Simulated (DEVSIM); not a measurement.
Device: Au/Ta2O5/n-Si capacitor, at 300 K.

| layer (left to right) | material | thickness (nm) | Nd (cm⁻³) |
|---|---|---|---|
| 1 | Ta2O5 | 20.0 | - |
| 2 | Si | 15000 | 1.4e15 |

Metal gate on the left, work function 5.1 eV. Fixed charge at the semiconductor interface 0 cm⁻² (in units of +e); no interface traps.

The device is made up for the run: typed textbook-type constants, with dimensions and the other settings drawn at random. Values at 300 K; Nc and Nv go as T^1.5, mobilities as T to minus their exponent, the gap by Varshni's rule with the affinity fixed.

| parameter | Ta2O5 | Si |
|---|---|---|
| gap (eV) | 4.4 | 1.124 |
| affinity (eV) | 3.3 | 4.05 |
| permittivity | 24 | 11.7 |
| Nc (cm⁻³) | - | 2.86e19 |
| Nv (cm⁻³) | - | 3.1e19 |
| Varshni α (eV/K) | - | 0.000473 |
| Varshni β (K) | - | 636 |

Model (solved in DEVSIM): 1D Poisson equation in equilibrium, Boltzmann statistics, complete ionisation; no quantum confinement or tunnelling. Metal contacts follow the ideal Schottky-Mott rule: no Fermi-level pinning, no interface dipoles.

The temperature was swept, all else fixed.

```json
[
 {"temperature (K)": "250", "flat-band voltage (V)": "0.84", "minimum of the low-frequency capacitance (μF/cm²)": "0.0139", "threshold voltage (band bending 2φF) (V)": "0.11"},
 {"temperature (K)": "300", "flat-band voltage (V)": "0.79", "minimum of the low-frequency capacitance (μF/cm²)": "0.0159", "threshold voltage (band bending 2φF) (V)": "0.17"},
 {"temperature (K)": "350", "flat-band voltage (V)": "0.74", "minimum of the low-frequency capacitance (μF/cm²)": "0.0186", "threshold voltage (band bending 2φF) (V)": "0.23"},
 {"temperature (K)": "400", "flat-band voltage (V)": "0.69", "minimum of the low-frequency capacitance (μF/cm²)": "0.0224", "threshold voltage (band bending 2φF) (V)": "0.30"},
 {"temperature (K)": "450", "flat-band voltage (V)": "0.64", "minimum of the low-frequency capacitance (μF/cm²)": "(withheld)", "threshold voltage (band bending 2φF) (V)": "(withheld)"},
 {"temperature (K)": "500", "flat-band voltage (V)": "0.59", "minimum of the low-frequency capacitance (μF/cm²)": "0.0486", "threshold voltage (band bending 2φF) (V)": "0.44"}
]
```

### Question
Some entries are withheld; supply them.

### Answer

- 450, minimum of the low-frequency capacitance (μF/cm²): 0.0332
- 450, threshold voltage (band bending 2φF) (V): 0.37
